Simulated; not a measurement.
```xyz
14
Lattice="3.2065 0.0000 0.0000 -1.6032 2.7769 0.0000 0.0000 0.0000 18.4883" Properties=species:S:1:pos:R:3 pbc="T T T"
B      0.0000     0.0000     0.0127
P      0.0000     0.0000     2.0008
B      0.0000     3.7025     2.6637
P      0.0000     3.7025     4.6304
B      0.0000     1.8513     5.2884
P      0.0000     1.8513     7.2573
B      0.0000     0.0000     7.9156
P      0.0000     0.0000     9.8833
B      0.0000     3.7025    10.5433
P      0.0000     3.7025    12.5325
B      0.0000     0.0000    13.1978
P      0.0000     0.0000    15.1839
B      0.0000     3.7025    15.8498
P      0.0000     3.7025    17.8364
```

Level of theory: PBE (plane waves to 420 eV, PAW). No spin–orbit coupling; PBE gaps are too small against experiment. Its k-point mesh 9×9×2, Fermi–Dirac width 0.01 eV.

Q: Which polytype is this, and how does it compare with the cubic form?

A: BP 7H (hccchhh), stacking ACBACAC, hexagonality 57 %, space group P3m1 (a stacking that need not occur in nature); +5.3 meV/atom against 3C, layer spacing over a = 0.8237 (ideal 0.8165).
